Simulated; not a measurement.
Consider W$_{2}$C (space group P-3m1, No. 164; a = 3.0347 Å, c = 4.6563 Å).

Calculations: PBE-D3(BJ)/PAW, no spin-orbit coupling.

Now apply this change: the layers are restacked (one layer a cell, next layer shifted by a/√3 one way, start R-3m; a/√3 is a third of the long diagonal of a hexagonal layer's cell, and shifts in brackets are in units of the in-plane vectors) and relaxed.

Starting cell:

```yaml
crystal:
  lattice:
    - [-1.51737, -2.62817, 0.00000]
    - [-3.03475, 0.00000, 0.00000]
    - [-1.51737, -0.87606, -4.65634]
  atoms:
    - { symbol: W, position: [0.33333, 0.33333, 0.00000] }
    - { symbol: C, position: [0.08506, 0.08506, 0.74483] }
    - { symbol: W, position: [0.83678, 0.83678, 0.48966] }
```

Predict the new gap between layers.

The gap between layers comes out as 2.35 Å.

Estimate the effect on the energy relative to the base.

The energy falls by 0.02 eV/atom (to 0.01 eV only: unlike meshes or grids).

Whether these cells are dynamically stable was not tested. The final runs are not spin-polarised.
